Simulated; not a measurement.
## A computed series for Ir: response to strain

Base system: Ir in the fcc (Cu type) structure (space group Fm-3m, No. 225; a = 3.831 Å; relaxed with 0.1 eV smearing). Axes: x, y, z lie along the cube axes.

Strains are applied to the cell and any free atomic positions relax.

Level of theory: PBEsol, no SOC.

Candidates:
(a) uniaxial strain ε_zz = −1.00 %
(b) uniaxial strain ε_zz = −3.00 %
(c) uniaxial strain ε_zz = +1.50 %
(d) uniaxial strain ε_zz = −0.50 %
(e) uniaxial strain ε_zz = +2.50 %

Notes on the quantities. energy relative to the base: free energy F.

**Question.** Order them by energy relative to the base, lowest first.

**Answer.** (d) uniaxial strain ε_zz = −0.50 % (+0.7 meV/atom), (a) uniaxial strain ε_zz = −1.00 % (+2.9 meV/atom), (c) uniaxial strain ε_zz = +1.50 % (+6.1 meV/atom), (e) uniaxial strain ε_zz = +2.50 % (+17 meV/atom), (b) uniaxial strain ε_zz = −3.00 % (+27 meV/atom)

No phonon test of stability was made. The final runs are not spin-polarised.
